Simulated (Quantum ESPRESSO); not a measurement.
Quantum ESPRESSO is run on Te₂Au (Pc, 12 atoms in the cell), and the run fails. The aim is a self-consistent single point with DFT, PBEsol, plane waves, GBRV 1.5 ultrasoft (PBESOL) pseudopotentials.

Cell that was meant: a = 8.9660 Å, b = 4.4318 Å, c = 10.2971 Å, α = 90.00°, β = 124.97°, γ = 90.00°.

Part of the input:

```fortran
Au    0.75285000    0.00413000    0.12636000
K_POINTS {automatic}
3 5 3  0 0 0
CELL_PARAMETERS {angstrom}
    8.96598000     0.00000000     0.00000000
    0.00000000     4.43184000     0.00000000
   -5.90150000     0.00000000     8.43821000
```

The program printed (abridged):

```
 %%%%%%%%%%%%%%%%%%%%%%%%%%%%%%%%%%%%%%%%%%%%%%%%%%%%%%%%%%%%%%%%%%%%%%%%%%%%%%
     Error in routine cell_base_init (2):
     redundant data for cell parameters
 %%%%%%%%%%%%%%%%%%%%%%%%%%%%%%%%%%%%%%%%%%%%%%%%%%%%%%%%%%%%%%%%%%%%%%%%%%%%%%

     stopping ...
```

Q: From the messages shown, name the fault and mend the input.

A: The fault is the cell or its scale given twice. The &SYSTEM namelist already defines the lattice through ibrav = -12 and celldm, and the CELL_PARAMETERS card, which is only for ibrav = 0, defines it again. To fix it, keep one definition. The program stopped before any SCF iteration.

The sound input it was made from differs as follows (other fixes are possible):
```diff
-CELL_PARAMETERS {angstrom}
-    8.96598000     0.00000000     0.00000000
-    0.00000000     4.43184000     0.00000000
-   -5.90150000     0.00000000     8.43821000
```

With that input, the run converged in 15 iterations: free energy E − TS -9123.0416 eV; Fermi level (on the code's own zero) 7.93 eV; pressure -3.43 GPa; largest force (vector length) 0.135 eV/Å (DFT, PBEsol, plane waves, GBRV 1.5 ultrasoft (PBESOL) pseudopotentials).

On the sound input: the starting cell comes from a database of computed structures (which also holds hypothetical and non-ambient phases and stackings), without a prior relaxation at this level. With a pressure of about -3 GPa the cell is away from its equilibrium volume at this level. The run gives no clean gap (levels at the Fermi energy touch, overlap or are partly filled at this smearing), which alone does not show that the compound is a metal.
